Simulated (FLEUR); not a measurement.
Worked example: self-consistent single point of LuNi4Sn (F-43m, 6 atoms in the cell) in FLEUR.

Computed with LDA (Perdew-Zunger), all-electron FLAPW (FLEUR), scalar-relativistic valence with spin-orbit coupling in second variation run with FLEUR.

```yaml
crystal:
  lattice:
    - [0.00000, 3.48219, 3.48219]
    - [3.48219, 0.00000, 3.48219]
    - [3.48219, 3.48219, 0.00000]
  atoms:
    - { symbol: Lu, position: [0.00000, 0.00000, 0.00000] }
    - { symbol: Ni, position: [0.62479, 0.62479, 0.62479] }
    - { symbol: Ni, position: [0.12563, 0.62479, 0.62479] }
    - { symbol: Ni, position: [0.62479, 0.62479, 0.12563] }
    - { symbol: Ni, position: [0.62479, 0.12563, 0.62479] }
    - { symbol: Sn, position: [0.25000, 0.25000, 0.25000] }
```

Reference input (self-consistent single point, DFT, LDA (Perdew-Zunger), all-electron FLAPW (FLEUR), scalar-relativistic valence): Kmax = 3.8 1/bohr; GmaxXC = 11.4 1/bohr; xcFunctional = pz; jspins = 1; l_soc = F; mode = gauss; fermiSmearingEnergy = 0.00499791 Htr; mesh (inpgen div1-3) = 6 6 6; inpgen gamma flag = true; Gmax = 11.4 1/bohr; numbands = 0; maxIterBroyd = 15. This run's input differs from it in these lines:

```diff
@@ -20,2 +20,3 @@
 &kpt div1=6 div2=6 div3=6 gamma=t /
+&soc 0.0 0.0 /
 &end /
@@ -33,5 +34,5 @@
       <magnetism jspins="1"/>
-      <soc l_soc="F" theta="0.0" phi="0.0" spav="F"/>
+      <soc l_soc="T" theta="0.0" phi="0.0" spav="F"/>
       <expertModes spex="0" secvar="F"/>
-      <geometryOptimization l_f="T" forcealpha="1.0" forcemix="BFGS" epsdisp="0.00001" epsforce="0.00001"/>
+      <geometryOptimization l_f="F" forcealpha="1.0" forcemix="BFGS" epsdisp="0.00001" epsforce="0.00001"/>
       <ldaU l_linMix="F" mixParam="0.05" spinf="1.0"/>
```

The program printed (abridged):

```
 Iteration:     1   Distance:      25.92678543 me/bohr^3
 Iteration:     2   Distance:      15.12726545 me/bohr^3
 Iteration:     3   Distance:       9.11013199 me/bohr^3
 Iteration:     4   Distance:       8.61979251 me/bohr^3
 Iteration:     5   Distance:       3.65540972 me/bohr^3
   [... 16 lines left out ...]
 Iteration:    22   Distance:       0.00006749 me/bohr^3
 Iteration:    23   Distance:       0.00002859 me/bohr^3
 Iteration:    24   Distance:       0.00001942 me/bohr^3
 Iteration:    25   Distance:       0.00000601 me/bohr^3
 Run finished successfully
 Stop message:
   all done

[file out, last iteration]
             iter=     25
[...]
          total density-effective poten   -4.5007223807E+04
          total charge density-energy d   -6.9797131125E+02
 Updated energy parameters for spin:           1
[...]
 fermi energy and band-weighting factors:
   [... 36 lines left out ...]

[...]
FERMIE:
          first approx. to ef    (T=0)  :   0.366128 htr   (energy of the highest occ. eigenvalue)
          number of occ. states  (T=0)  :       5971
          first approx. to seigv (T=0)  : -84.644477 htr
          sum of weights of occ. states : 103.009259
          sum of semicore charge        :   0.000000 e
          fermi energy=   0.36640 har   work function=  -9.97023 ev
          number of valence electrons= 206.00000
     band-weighting factor for spin=    1
     k-point=    1
   [... 17 lines left out ...]
     k-point=    2
   [... 17 lines left out ...]
     k-point=    3
   [... 17 lines left out ...]
     k-point=    4
   [... 17 lines left out ...]
     k-point=    5
   [... 17 lines left out ...]
     k-point=    6
   [... 17 lines left out ...]
     k-point=    7
   [... 17 lines left out ...]
     k-point=    8
   [... 15 lines left out ...]
```

The run converged in 25 iterations. 

The starting cell comes from a database of computed structures (which also holds hypothetical and non-ambient phases and stackings), without a prior relaxation at this level. Its lattice was rescaled by a random factor within 2.5 % of one. Values depend on the basis (sphere radii, cutoffs, local orbitals), which need not be converged.

Cost on one core of a shared machine: roughly 20 min.
